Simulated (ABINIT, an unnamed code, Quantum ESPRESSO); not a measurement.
Code comparison for GaAs (F-43m, 2 atoms in the cell)

Self-consistent single point.

```
GaAs
1.0
    0.00000     2.93460     2.93460
    2.93460     0.00000     2.93460
    2.93460     2.93460     0.00000
Ga As
1 1
Direct
  0.00000   0.00000   0.00000
  0.25000   0.25000   0.25000
```

Shared settings, as the unnamed code writes them: kpoints.mp_grid.grid = 7 7 7; magnetization.spin_orbit = true; scf.occupations.method = gaussian; scf.occupations.width = 0.0147 Ry. Potentials and cutoffs stand in the table.

```
code                                                                                                       model  pressure (GPa)   cutoff
----------------  ----------------------------------------------------------------------------------------------  --------------  -------
ABINIT             PBE, spin-orbit coupling, norm-conserving pseudopotentials (PseudoDojo nc-fr-04 PBE standard)           -3.18    84 Ry
unnamed                                                                  PBE with spin-orbit coupling, PAW files           -3.30  default
Quantum ESPRESSO  PBE, spin-orbit coupling, PseudoDojo fully relativistic norm-conserving (PBE) pseudopotentials           -3.18    85 Ry
```

No clean gap comes from ABINIT, the unnamed code and Quantum ESPRESSO: levels at the Fermi energy touch, overlap or are partly filled at this smearing. Real GaAs is a semiconductor: PBE makes its gap too small, and stretching the cell, as here (negative pressure), narrows it further.

The spread over the programs that give each value: pressure within 0.12 GPa.

The unnamed code's pressure is given at a fixed set of plane waves, as the other plane-wave codes print theirs; with its correction for the finite basis it is -3.26 GPa.

The starting cell comes from a database of computed structures (which also holds hypothetical and non-ambient phases and stackings), without a prior relaxation at this level. Its lattice was rescaled by a random factor within 2.5 % of one.

Left out of this page: Elk and SIESTA (not drawn, or without a comparable value); FLEUR (failed or unconverged).

Keys are those of the unnamed code.
